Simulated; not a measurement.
Take MoSi2 (space group I4/mmm, No. 139) as the base.

```
CELL_PARAMETERS angstrom
     -1.60086     1.60086     3.90929
      1.60086    -1.60086     3.90929
      1.60086     1.60086    -3.90929
ATOMIC_POSITIONS crystal
  Mo 0.00000 0.00000 0.00000
  Si 0.33530 0.33530 0.00000
  Si 0.66470 0.66470 0.00000
```

Cartesian axes are those of the cell as printed.

The values are results of r2SCAN/PAW, no SOC, not measurements.

One change was made to it. Results:

| quantity | base | after |
|---|---|---|
| shortest interatomic distance | 2.575 Å | 2.569 Å |
| band gap | zero | zero |
| energy relative to the base (free energy F) | 0 meV/atom | +1.5 meV/atom |

Task: Name the change that was made. Under biaxial strain, the cell is free to relax along the plane normal.
A) biaxial strain +0.60 %, plane normal [001]
B) uniaxial stress, 1 GPa tension along z
C) biaxial strain +0.99 %, plane normal [001]

Result: A, biaxial strain +0.60 %, plane normal [001]. For comparison, the energy relative to the base in the other runs: biaxial strain +0.99 %, plane normal [001] gives +4.0 meV/atom; uniaxial stress, 1 GPa tension along z gives +0.1 meV/atom.

Without a gap, meshes like the base's 14×14×14 leave anisotropic stresses uncertain by several tenths of a GPa, and small strain energies with them. Beyond what the load breaks, stability against distortions was not tested. The final runs are not spin-polarised.
